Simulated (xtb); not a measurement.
xtb 6.7.1, GFN2-xTB: Ni(F)(amdMe)(OH2)2 (CC1[N](C)[Ni](<-[OH2])(<-[OH2])([F])<-[N]=1C), charge 0, multiplicity 3, 23 atoms. The geometry is a generated start, not checked to be a minimum at this level.

```yaml
method: GFN2-xTB
"--acc": 1 (default)
"--etemp (K)": 300 (default)
detailed input (--input): "none: ANC optimiser, Lindh (1995) Hessian, microcycle=20, maxdispl=1.0, hlow=0.01 (default)"
basis_functions: 59
valence_electrons: 68
```

```xyz
23

Ni    -1.1279     0.6835     0.4131
F     -0.2558     2.3475     0.5494
C      1.9712    -1.4945    -0.5911
C      0.6804    -0.8435    -0.1769
N      0.3305    -0.6108     1.0752
C      1.2370    -0.7656     2.1761
N     -0.2641    -0.4923    -1.0462
C     -0.0223    -0.5953    -2.4591
H      2.3894    -0.9813    -1.4552
H      1.7822    -2.5327    -0.8664
H      2.6977    -1.4717     0.2144
H      0.7173    -0.4834     3.0900
H      1.5566    -1.8096     2.2736
H      2.1267    -0.1336     2.0710
H     -0.9377    -0.3492    -2.9975
H      0.7735     0.0802    -2.7980
H      0.2632    -1.6192    -2.7279
O     -2.5754     1.9101    -0.8268
H     -2.4118     1.5841    -1.7174
H     -1.9989     2.6806    -0.7040
O     -2.2942     1.2515     2.1970
H     -3.0065     1.7631     1.7949
H     -1.6308     1.8822     2.5116
```

Charge 0 and multiplicity 3 are set for this test and not shown to be the ground state. GFN-xTB has no spin term: --uhf 2 sets the occupations alone.

The structure is relaxed from this start with --opt LEVEL for the levels crude, sloppy, loose, lax, normal, tight, vtight, extreme, once each. Up to the end of the extreme run atoms move by at most 0.70 Å along an axis.

Task: What is the loosest level that ends within 5 meV of the extreme run, and how many cycles does it take?

Result: normal: 25 cycles against 44, ending 0.48 meV above.

```tsv
level	cycles	energy above the extreme run (meV)	gradient norm (eV/Å)
crude	1	19	0.11
sloppy	1	19	0.11
loose	1	19	0.11
lax	1	19	0.11
normal	25	0.48	0.020
tight	32	0.074	0.011
vtight	44	under 0.01	0.0014
extreme	44	—	0.0014
```
